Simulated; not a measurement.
# A computed series for KI: response to strain

Take KI in the rock salt structure (space group Fm-3m, No. 225; a = 7.182 Å) as the base. Axes: x, y, z lie along the cube axes.

Strains are applied to the cell and any free atomic positions relax; under biaxial strain the out-of-plane vector relaxes too.

Level of theory: plane-wave PAW DFT at the PBE level (unnamed code 420 eV), no spin-orbit coupling.

```tsv
biaxial strain, plane normal [111], relaxed out of plane (%)	band gap (eV)
0	3.86
0.42	3.83
0.83	3.81
1.25	?
1.67	3.76
2.08	3.74
2.5	3.72
```

Fit E_g = E₀ + Dε (ε in %) to the rows shown and predict the withheld row.

Least squares on the printed values gives E₀ = 3.86 eV, D = -55.8 meV per % of strain (largest residual 0.00 eV); this predicts 3.79 eV, and the run gives 3.79 eV, in agreement.

Spin-orbit coupling, missing from the scalar runs, can matter with I. Whether these cells are dynamically stable was not tested.
